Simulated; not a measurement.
Take VO$_{2}$ (space group C2/m, No. 12; ferromagnetic) as the base.

Space group C2/m (No. 12); a = 11.8638 Å, b = 3.6971 Å, c = 6.3185 Å, α = 90.00°, β = 106.99°, γ = 90.00°

```json
[
 {"atom": "V", "site": "4i", "symmetry": "m", "x": "0.1989", "y": "0.5000", "z": "0.2847"},
 {"atom": "V", "site": "4i", "symmetry": "m", "x": "0.3996", "y": "0.0000", "z": "0.2959"},
 {"atom": "O", "site": "4i", "symmetry": "m", "x": "0.1396", "y": "0.5000", "z": "0.0057"},
 {"atom": "O", "site": "4i", "symmetry": "m", "x": "0.2342", "y": "0.0000", "z": "0.3450"},
 {"atom": "O", "site": "4i", "symmetry": "m", "x": "0.0586", "y": "0.5000", "z": "0.3647"},
 {"atom": "O", "site": "4i", "symmetry": "m", "x": "0.1334", "y": "0.0000", "z": "0.7004"}
]
```
(The calculation used a cell of 12 atoms; values per cell refer to that cell.)

Calculations: PBEsol, no spin-orbit coupling.

For the base:

```
Quantity                     Value
-------------------  -------------
Volume per atom           11.04 Å³
Magnetic state       ferromagnetic
Largest site moment        0.84 μB
```

Now apply this change: a hydrostatic pressure of 0.7 GPa.

### Question
What does the calculation give for the volume per atom after the change?

### Answer
The volume per atom decreases by 0.037 Å³, from 11.04 Å³ to 11.01 Å³.

### Question
What happens to the magnetic state?

### Answer
The magnetic state is still ferromagnetic.

### Question
Estimate the effect on the largest site moment.

### Answer
The largest site moment hardly moves (0.84 μB against 0.83 μB).

The magnetic state is the one reached from the starting moments; the real material's order can differ, and small cells can't hold many antiferromagnetic ones. Load acts through the strain it causes; cell and atoms are relaxed under it. No phonon test of stability was made. No Hubbard U is applied, and correlation can decide whether such a compound is a metal.
